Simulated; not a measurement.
## Response to strain in Ge

Take Ge in the diamond structure (space group Fd-3m, No. 227; a = 5.6222 Å) as the base. Axes: x, y, z lie along the cube axes.

Strains are applied to the cell and any free atomic positions relax; under biaxial strain the out-of-plane vector relaxes too.

Method: LDA (PAW; 420 eV plane waves; no spin-orbit coupling).

Notes on the quantities. energy relative to the base: free energy F; pressure: mean of the normal stresses, compression positive.

```csv
variant,energy relative to the base,pressure,volume per atom,band gap
base,0 meV/atom,0.0 GPa,22.21 Å³,zero
"biaxial strain −3.00 %, plane normal [001], relaxed out of plane",+18 meV/atom,3.0 GPa,21.38 Å³,zero
"biaxial strain −2.50 %, plane normal [001], relaxed out of plane",+12 meV/atom,2.4 GPa,[?],zero
"biaxial strain −2.00 %, plane normal [001], relaxed out of plane",+7.7 meV/atom,1.9 GPa,21.66 Å³,0.06 eV
"biaxial strain −1.50 %, plane normal [001], relaxed out of plane",[?],1.4 GPa,21.80 Å³,0.08 eV
"biaxial strain −1.00 %, plane normal [001], relaxed out of plane",+1.9 meV/atom,0.9 GPa,21.94 Å³,zero
"biaxial strain +1.50 %, plane normal [001], relaxed out of plane",[?],[?],22.62 Å³,zero
"biaxial strain +2.00 %, plane normal [001], relaxed out of plane",+6.9 meV/atom,-1.6 GPa,22.75 Å³,zero
"biaxial strain +2.50 %, plane normal [001], relaxed out of plane",+11 meV/atom,-2.0 GPa,22.88 Å³,zero
"biaxial strain +3.00 %, plane normal [001], relaxed out of plane",+15 meV/atom,-2.3 GPa,23.01 Å³,zero
```

Q: What belongs in the blanks?

A: 
- biaxial strain −2.50 %, plane normal [001], relaxed out of plane, volume per atom: 21.52 Å³
- biaxial strain −1.50 %, plane normal [001], relaxed out of plane, energy relative to the base: +4.3 meV/atom
- biaxial strain +1.50 %, plane normal [001], relaxed out of plane, energy relative to the base: +3.9 meV/atom
- biaxial strain +1.50 %, plane normal [001], relaxed out of plane, pressure: -1.2 GPa

Whether these cells are dynamically stable was not tested. Gaps under 0.05 eV, about the width of the smearing, are given as zero. A zero or small gap of Ge can be the functional's error rather than a property of the material.
